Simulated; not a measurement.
Abridged output:

```
Relaxation: its limit of steps is 50 (relax.max_steps)
Pseudopotential: Ru, paw, valence charge 16
Pseudopotential: Si, paw, valence charge 4
Crystal: 8 atoms, lattice volume = 106.218 Å³
Basis set: ecut = 420 eV, 2095 PW (Γ), exchange–correlation on 64×64×64 points (8 copies of the dense FFT grid, shifted against one another)
Bands: 48, of which v1, the nominal top of the filled ones, is band 40 counted from 1 (39 counted from 0)
Symmetry: 2 space group operations
k-points: 312 of 1000 (time reversal used)
Functional: x = pbe(κ = 0.804, μ = 0.2195149727645171), c = pbe(β = 0.06672455060314922)
SCF iter   1: F=—  HF=-26063.064849 eV  |F-HF|=—  |Δ(HF+E_count)|=         —  Δρ=1.01e-2  dr2=4.49e-2  ethr=1.77e-3  ⟨swp⟩=6.1  Hψ=56284  notcnv=0  defer=30
SCF iter   2: F=—  HF=-26063.058324 eV  |F-HF|=—  |Δ(HF+E_count)|=   6.52e-3  Δρ=5.12e-3  dr2=1.18e-2  ethr=5.61e-5  ⟨swp⟩=1.1  Hψ=17715  notcnv=0  defer=200
SCF 1 converged in 7 iterations: F = -26063.056651 eV  dr2 = 4.01e-10
relax step   1: F+E_penalty+E_count = -26063.05665088 eV  Δ(F+E_penalty+E_count) = +0.000e0 eV  max|allowed force component| = 3.717e-2 eV/Å  Δτ_max = 0.0000 Å  (7 SCF iters, accepted)
Crystal: 8 atoms, lattice volume = 106.218 Å³
SCF iter   1: F=—  HF=-26063.057178 eV  |F-HF|=—  |Δ(HF+E_count)|=         —  Δρ=7.02e-4  dr2=2.81e-4  ethr=3.46e-7  ⟨swp⟩=2.0  Hψ=40816  notcnv=0  defer=484
SCF iter   2: F=—  HF=-26063.057142 eV  |F-HF|=—  |Δ(HF+E_count)|=   3.60e-5  Δρ=3.80e-4  dr2=8.46e-5  ethr=3.46e-7  ⟨swp⟩=1.0  Hψ=14492  notcnv=0  defer=484
SCF 2 converged in 6 iterations: F = -26063.057082 eV  dr2 = 1.03e-10
relax step   2: F+E_penalty+E_count = -26063.05708222 eV  Δ(F+E_penalty+E_count) = -4.313e-4 eV  max|allowed force component| = 1.861e-2 eV/Å  Δτ_max = 0.0033 Å  (6 SCF iters, accepted)
Crystal: 8 atoms, lattice volume = 106.218 Å³
SCF iter   1: F=—  HF=-26063.057215 eV  |F-HF|=—  |Δ(HF+E_count)|=         —  Δρ=1.78e-4  dr2=2.00e-5  ethr=2.31e-7  ⟨swp⟩=2.1  Hψ=27345  notcnv=0  defer=484
SCF iter   2: F=—  HF=-26063.057168 eV  |F-HF|=—  |Δ(HF+E_count)|=   4.68e-5  Δρ=9.61e-5  dr2=6.67e-6  ethr=2.50e-8  ⟨swp⟩=1.0  Hψ=17472  notcnv=0  defer=484
SCF 3 converged in 6 iterations: F = -26063.057166 eV  dr2 = 1.66e-11
relax step   3: F+E_penalty+E_count = -26063.05716621 eV  Δ(F+E_penalty+E_count) = -8.399e-5 eV  max|allowed force component| = 5.478e-3 eV/Å  Δτ_max = 0.0009 Å  (6 SCF iters, accepted)
Crystal: 8 atoms, lattice volume = 106.218 Å³
[...]
Fermi energy:    17.845844 eV
--- Forces (eV/Å), atoms counted from 1 ---
  atom   1  Ru     0.00097931     0.00005083     0.00034647
  atom   2  Ru    -0.00105855     0.00021715     0.00037277
  atom   3  Ru     0.00105855    -0.00021715     0.00037277
  atom   4  Ru    -0.00097931    -0.00005083     0.00034647
  atom   5  Si    -0.00012289    -0.00089039    -0.00038913
  atom   6  Si     0.00002163    -0.00072739    -0.00032975
  atom   7  Si    -0.00002163     0.00072739    -0.00032975
  atom   8  Si     0.00012289     0.00089039    -0.00038913
--- Stress (GPa, compression-positive) ---
        0.016769      -1.511565       0.000000
       -1.511565       0.020773       0.000000
        0.000000       0.000000       0.008450
  P = ⅓ Tr σ = 0.0153 GPa (0.153 kbar)
--- Relaxed structure (4 steps of the walk, 4 accepted, 0 SCFs on fresh bases) ---
  atoms:
    - { symbol: Ru, position: [0.12913235442014565, 0.12876083864939272, 0.12877085723248313] }
    - { symbol: Ru, position: [0.6293389931845473, 0.3702936513633634, 0.8702943263210171] }
    - { symbol: Ru, position: [0.870661006815453, 0.6297063486366368, 0.3702943263210173] }
    - { symbol: Ru, position: [0.3708676455798544, 0.8712391613506074, 0.6287708572324833] }
    - { symbol: Si, position: [0.8377335052132177, 0.8371041185687752, 0.8380760592408867] }
    - { symbol: Si, position: [0.3375002085916285, 0.6618281237742789, 0.16285875720561305] }
    - { symbol: Si, position: [0.1624997914083716, 0.3381718762257212, 0.6628587572056129] }
    - { symbol: Si, position: [0.6622664947867826, 0.16289588143122502, 0.33807605924088663] }
```

Problem. What was computed, and what are the main results?

Solution. RuSi, 8 atoms in the cell, with PBE, without spin-orbit coupling. The last SCF converged to F = -26063.057174 eV, or -3257.8821 eV per atom, at a pressure of 0.02 GPa. The total energy compares only with runs of the same code, potentials and settings.

The cells carry an imposed strain or load. No phonon test of stability was made. The cell was made from RuSi (space group P2_13, No. 198) by this change: tensor shear ε_xy = +0.56 %.

Keys are those of the program.
